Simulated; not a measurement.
System: zinc-blende RbBr (model structure). Method: PBE (PAW).

Numerical settings: plane-wave cutoff 500 eV, 8×8×8 k mesh, gaussian smearing 0.02 eV, scalar-relativistic PAW data made under PBE.

Cell (relaxed at this level):

Space group F-43m (No. 216); a = 7.7917 Å, b = 7.7917 Å, c = 7.7917 Å, α = 90.00°, β = 90.00°, γ = 90.00°

```csv
atom,site,symmetry,x,y,z
Rb,4a,-43m,0.0000,0.0000,0.0000
Br,4d,-43m,0.7500,0.7500,0.7500
```
(The calculation used a cell of 2 atoms; values per cell refer to that cell.)

**Question.** Predict the band gap.

**Answer.** 
- band gap = 4.05 eV (on the SCF k mesh)

Note: the relaxation could raise the start's symmetry but not lower it, so the cell can be a saddle point.

Spin–orbit coupling is not included.

The computed numbers hold no vibrational or temperature effects.

A model structure was made by putting elements into a prototype or built by hand; it is no filed structure, need not be a known phase, and can be a saddle point held by its symmetry.
